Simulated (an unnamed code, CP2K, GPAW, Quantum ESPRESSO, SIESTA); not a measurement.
CaCd2As2 (P-3m1, 5 atoms in the cell) computed with different codes at matched settings

Self-consistent single point.

```xyz
5
Lattice="4.4139 0.0000 0.0000 -2.2069 3.8225 0.0000 0.0000 0.0000 7.2061" Properties=species:S:1:pos:R:3 pbc="T T T"
Ca     0.0000     0.0000     0.0000
Cd     0.0000     2.5484     4.5632
Cd     2.2069     1.2742     2.6428
As     0.0000     2.5484     1.7126
As     2.2069     1.2742     5.4935
```

Shared settings, as the unnamed code writes them: kpoints.mp_grid.grid = 7 7 4; scf.occupations.method = fermi_dirac; scf.occupations.width = 0.05 eV. Potentials and cutoffs stand in the table.

```json
[
 {"code": "CP2K", "model": "PBEsol, GPW, DZVP-MOLOPT-SR-GTH basis, GTH-PBE potentials (GTH_POTENTIALS)", "pressure (GPa)": "-0.45", "largest force (eV/Å)": "0.125", "cutoff": "grid 500 Ry"},
 {"code": "Quantum ESPRESSO", "model": "PBEsol, SSSP 1.1.2 precision (PBE) pseudopotentials", "pressure (GPa)": "-1.89", "largest force (eV/Å)": "0.022", "cutoff": "55 Ry"},
 {"code": "GPAW", "model": "PBEsol, GPAW PAW datasets PBEsol (made by gpaw-setup)", "pressure (GPa)": "-1.90", "largest force (eV/Å)": "0.037", "cutoff": "600 eV"},
 {"code": "SIESTA", "model": "GGA PBEsol, numerical atomic orbitals DZP, PseudoDojo PBEsol standard norm-conserving potentials (rewritten from UPF to PSML)", "pressure (GPa)": "-0.65", "largest force (eV/Å)": "0.226", "cutoff": "grid 300 Ry"},
 {"code": "unnamed code", "model": "PBEsol, PAW files made with PBE", "pressure (GPa)": "-1.89", "largest force (eV/Å)": "0.004", "cutoff": "default"}
]
```

Size of the force on each atom (eV/Å): Sizes of forces hide their directions.

```json
[
 {"code": "CP2K", "Ca1": "0.000", "Cd2": "0.041", "Cd3": "0.041", "As4": "0.125", "As5": "0.125"},
 {"code": "Quantum ESPRESSO", "Ca1": "0.000", "Cd2": "0.009", "Cd3": "0.009", "As4": "0.022", "As5": "0.022"},
 {"code": "GPAW", "Ca1": "0.000", "Cd2": "0.008", "Cd3": "0.008", "As4": "0.037", "As5": "0.037"},
 {"code": "SIESTA", "Ca1": "0.000", "Cd2": "0.226", "Cd3": "0.226", "As4": "0.171", "As5": "0.171"},
 {"code": "unnamed code", "Ca1": "0.000", "Cd2": "0.001", "Cd3": "0.001", "As4": "0.004", "As5": "0.004"}
]
```

The spread over the programs that give each value: pressure within 1.45 GPa; largest force within 0.222 eV/Å.

CP2K and SIESTA use small atom-centred bases, whose incompleteness enters pressures, forces and empty levels differently from a plane-wave cutoff. The unnamed code's pressure is given at a fixed set of plane waves, as the other plane-wave codes print theirs. In the pressure, CP2K (by 1.44) and SIESTA (by 1.24) lie more than 1 GPa from the median of the plane-wave programs. In the force vectors, CP2K (by 0.129) and SIESTA (by 0.218) lie more than 0.08 eV/Å from the median of the plane-wave programs.

The starting cell comes from a database of computed structures (which also holds hypothetical and non-ambient phases and stackings), without a prior relaxation at this level.

Left out of this page: FLEUR (with a known weakness of the program).

Keys are those of the unnamed code.
